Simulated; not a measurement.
**Bare Ti wire along [11-20], 19 atoms a period**

These are PBE (plane waves to 420 eV, PAW) values and carry that method's errors. Mesh 1×1×22. No spin polarisation, so a magnetic state wasn't tested. Isolated but for its images some 11 Å away. An idealised model, cut from the bulk lattice. Symmetry and one short period hold its shape; lower forms weren't sought. Buckling under compression is shut out by symmetry and the short period.

| Property | Value |
|---|---|
| period along the axis (19 atoms) | 2.827 Å |
| largest distance between nuclei across the axis | 10.41 Å |
| energy over the bulk Ti | +744 meV/atom |
| PBE gap | none (under 0.01 eV) |
| work function (PBE) | 3.75 eV |
| axial stiffness dF/dε | 101 nN |

```xyz
19
Lattice="21.5000 0.0000 0.0000 0.0000 20.5000 0.0000 0.0000 0.0000 2.8265" Properties=species:S:1:pos:R:3 pbc="T T T"
Ti     5.9381    10.2500     0.0000
Ti     7.3472     7.8532     0.0000
Ti     7.3472    12.6468     0.0000
Ti     8.2751     5.6686     1.4133
Ti     8.2166    10.2500     1.4133
Ti     8.2751    14.8314     1.4133
Ti     9.8188     7.8481     1.4133
Ti     9.8188    12.6519     1.4133
Ti    10.8172     5.6263     0.0000
Ti    10.8213    10.2500     0.0000
Ti    10.8172    14.8737     0.0000
Ti    12.4193     7.8964     0.0000
Ti    12.4193    12.6036     0.0000
Ti    13.1851     5.6493     1.4133
Ti    13.4910    10.2500     1.4133
Ti    13.1851    14.8507     1.4133
Ti    14.8294     7.8938     1.4133
Ti    14.8294    12.6062     1.4133
Ti    15.7819    10.2500     0.0000
```
